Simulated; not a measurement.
## A computed series for ScAl3: response to strain

The parent structure is ScAl3 in the Cu3Au type structure (space group Pm-3m, No. 221; a = 4.107 Å; relaxed with 0.1 eV smearing). Axes: x, y, z lie along the cube axes.

Strains are applied to the cell and any free atomic positions relax; under biaxial strain the out-of-plane vector relaxes too.

Computed with DFT with PBE, PAW potentials and a 420 eV plane-wave cutoff, no SOC.

Notes on the quantities. energy relative to the base: free energy F; pressure: mean of the normal stresses, compression positive.

```tsv
variant	out-of-plane strain	energy relative to the base	pressure
base	–	0 meV/atom	0.0 GPa
biaxial strain +0.60 %, plane normal [001], relaxed out of plane	…	…	…
biaxial strain +1.20 %, plane normal [001], relaxed out of plane	-0.54 %	+3.0 meV/atom	-1.5 GPa
biaxial strain +1.80 %, plane normal [001], relaxed out of plane	-0.82 %	+6.7 meV/atom	-2.2 GPa
biaxial strain +2.40 %, plane normal [001], relaxed out of plane	-1.10 %	+12 meV/atom	-2.8 GPa
biaxial strain +3.00 %, plane normal [001], relaxed out of plane	-1.39 %	+18 meV/atom	-3.4 GPa
```

**Question.** Some entries are withheld; estimate them.

**Answer.** 
- biaxial strain +0.60 %, plane normal [001], relaxed out of plane, out-of-plane strain: -0.27 %
- biaxial strain +0.60 %, plane normal [001], relaxed out of plane, energy relative to the base: +0.8 meV/atom
- biaxial strain +0.60 %, plane normal [001], relaxed out of plane, pressure: -0.8 GPa

Whether these cells are dynamically stable was not tested. All final runs are without spin polarisation.
